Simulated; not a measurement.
Consider this model of molten Si$_{30}$N$_{41}$Al. The frame is taken from the liquid, at a set temperature of 3300 K (mean kinetic temperature of the stretch 3408 K), run with the CHGNet potential and a short-range wall. N atoms were pushed apart under 1.9 Å during the dynamics, to hinder bonds among them. The volume is set by the preparation, not predicted. It is a model cell: composition and starting density were chosen by hand, and all elements were melted together. Levels lie close to the Fermi energy in this frame, and no moments were tried. The stretch lasted under a few ps.

```
CELL_PARAMETERS angstrom
      9.31844     0.00000     0.00000
      0.00000     9.31844     0.00000
      0.00000     0.00000     9.31844
ATOMIC_POSITIONS crystal
  Si 0.61674 0.05364 0.34015
  Si 0.63570 0.54496 0.71687
  Si 0.98477 0.20583 0.84548
  Si 0.29764 0.24359 0.67033
  Si 0.78143 0.34818 0.02127
  Si 0.67074 0.12459 0.69613
  Si 0.93861 0.87176 0.33059
  Si 0.68533 0.35243 0.47123
  Si 0.41605 0.20441 0.00132
  Si 0.09076 0.16056 0.14465
  Si 0.02600 0.13567 0.53908
  Si 0.12063 0.45767 0.97130
  Si 0.83920 0.93533 0.57240
  Si 0.95695 0.50371 0.20278
  Si 0.54988 0.50125 0.14902
  Si 0.13408 0.87283 0.71348
  Si 0.98256 0.65891 0.43053
  Si 0.05946 0.85353 0.04721
  Si 0.41919 0.37414 0.39064
  Si 0.95606 0.56793 0.66216
  Si 0.83513 0.96936 0.88935
  Si 0.15812 0.68274 0.85462
  Si 0.40861 0.60909 0.60279
  Si 0.79977 0.62575 0.97154
  Si 0.35476 0.96471 0.16034
  Si 0.28851 0.58452 0.22914
  Si 0.60917 0.66463 0.41768
  Si 0.46091 0.69804 0.91398
  Si 0.30921 0.80809 0.39223
  Si 0.80170 0.17990 0.24397
  N  0.45004 0.98790 0.32211
  N  0.42029 0.48406 0.25839
  N  0.80161 0.59909 0.76912
  N  0.03146 0.99462 0.84715
  N  0.28110 0.79960 0.90706
  N  0.50917 0.65499 0.75631
  N  0.78010 0.12084 0.48643
  N  0.05606 0.28319 0.99802
  N  0.71760 0.92084 0.73237
  N  0.23483 0.77892 0.22517
  N  0.27323 0.75196 0.63521
  N  0.00023 0.94948 0.49256
  N  0.65435 0.29834 0.65455
  N  0.30094 0.92927 0.53137
  N  0.07171 0.20761 0.68759
  N  0.81208 0.14232 0.06249
  N  0.31586 0.24787 0.84847
  N  0.63372 0.67826 0.99483
  N  0.00524 0.75825 0.72650
  N  0.87482 0.81815 0.99060
  N  0.90697 0.49023 0.00849
  N  0.65822 0.54295 0.28283
  N  0.96607 0.26508 0.29826
  N  0.16711 0.63780 0.49451
  N  0.55421 0.26962 0.39940
  N  0.29324 0.48158 0.91415
  N  0.59707 0.52301 0.53924
  N  0.44136 0.70882 0.43167
  N  0.80487 0.14966 0.83998
  N  0.46057 0.94263 0.99826
  N  0.40533 0.57907 0.04136
  N  0.04319 0.97779 0.18217
  N  0.78725 0.96590 0.29725
  N  0.30010 0.34169 0.51864
  N  0.09003 0.51017 0.76751
  N  0.16896 0.48226 0.16224
  N  0.30237 0.17303 0.17480
  N  0.91486 0.67961 0.20836
  N  0.55778 0.06313 0.96817
  N  0.79947 0.68843 0.48081
  N  0.58638 0.36759 0.01131
  Al 0.66003 0.84537 0.10833
```

Level of theory: PBE, scalar-relativistic without spin-orbit coupling (plane waves to 420 eV, PAW). Sampling: the zone centre alone; Fermi-Dirac width 0.1 eV; no spin polarisation. One k-point is coarse where levels lie close to the Fermi energy, as here: forces can move by some tenths of an eV/Å on a denser mesh.

Q: What static pressure (without the ions' kinetic part) does the frame have on this sampling and cutoff?

A: 4.34 GPa

Q: Which atoms bear the largest forces, and how large is the r.m.s. force component?

A: N66 (8.01 eV/Å along [-0.97, -0.19, -0.17]), Si24 (7.56 eV/Å along [0.16, 0.79, -0.59]), Si26 (7.16 eV/Å along [-0.37, 0.79, -0.49]), N32 (6.75 eV/Å along [-0.34, -0.55, 0.76]), Si27 (6.65 eV/Å along [0.92, -0.32, -0.23]), Si15 (6.41 eV/Å along [0.36, -0.01, -0.93]), Si5 (6.24 eV/Å along [-0.41, -0.91, -0.06]), Si2 (6.12 eV/Å along [0.78, -0.62, -0.05]). The r.m.s. component is 2.18 eV/Å.
